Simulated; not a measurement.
Consider InP in the zinc blende structure (space group F-43m, No. 216; a = 5.878 Å).

Levels (PAW): PBEsol (420 eV, without spin-orbit coupling); r2SCAN (500 eV, without spin-orbit coupling).

Its gap is 0.57 eV with PBEsol and 1.11 eV with r2SCAN.

Perturbation: every In is replaced by Al, then cell and atoms are relaxed.

With PBEsol the gap becomes 1.45 eV.

Problem. If the r2SCAN correction stayed the same, what would the r2SCAN gap be, and what does the r2SCAN run give?

Solution. A rigid correction of +0.54 eV gives 1.99 eV. The r2SCAN run gives 1.92 eV, so the correction itself changes by -0.07 eV.

Single points use the geometry relaxed with PBEsol. Stability against distortions was not tested.
